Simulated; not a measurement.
Magnetic orders in YMn2

The reference is YMn₂ in the cubic Laves (MgCu2 type) structure (space group Fd-3m, No. 227; a = 7.122 Å; ferromagnetic).

Each order is relaxed in cell and atoms; arrows give the starting signs on the magnetic atoms.

The values are results of PBEsol, PAW, 420 eV (no SOC), not measurements.

Notes on the quantities. energy relative to the base: σ→0; to 0.01 eV only: unlike meshes or grids; space group: of the atoms, moments ignored.

```json
[
 {"case": "base", "largest site moment": "0.38 μB", "energy relative to the base": "0.00 eV/atom", "space group": "Fd-3m (No. 227)", "volume per atom": "15.05 Å³"},
 {"case": "non-magnetic", "largest site moment": "–", "energy relative to the base": "0.00 eV/atom", "space group": "Fd-3m (No. 227)", "volume per atom": "15.03 Å³"},
 {"case": "↑↓↑↓↑↓↑↓ start, q = (0, 1/2, 1/2), 12 atoms", "largest site moment": "1.63 μB", "energy relative to the base": "-0.04 eV/atom", "space group": "I-4m2 (No. 119)", "volume per atom": "15.57 Å³"},
 {"case": "↑↓↓↑↑↓↓↑ start, q = (0, 1/2, 1/2), 12 atoms", "largest site moment": "?", "energy relative to the base": "-0.03 eV/atom", "space group": "I4_122 (No. 98)", "volume per atom": "?"},
 {"case": "↑↑↓↓ start, q = (0, 0, 0), 6 atoms", "largest site moment": "1.99 μB", "energy relative to the base": "-0.04 eV/atom", "space group": "I4_1/amd (No. 141)", "volume per atom": "?"}
]
```

### Question
Complete the table.

### Answer

- ↑↓↓↑↑↓↓↑ start, q = (0, 1/2, 1/2), 12 atoms, largest site moment: 1.71 μB
- ↑↓↓↑↑↓↓↑ start, q = (0, 1/2, 1/2), 12 atoms, volume per atom: 15.67 Å³
- ↑↑↓↓ start, q = (0, 0, 0), 6 atoms, volume per atom: 15.91 Å³

Other magnetic orders, which the real material may have, were not ruled out. Whether these cells are dynamically stable was not tested. Starting moments died away, wholly or in part, for the base; another magnetic solution may exist. Spin-polarised in the final run: base, ↑↓↑↓↑↓↑↓ start, q = (0, 1/2, 1/2), 12 atoms, ↑↓↓↑↑↓↓↑ start, q = (0, 1/2, 1/2), 12 atoms and ↑↑↓↓ start, q = (0, 0, 0), 6 atoms; the other runs are not.
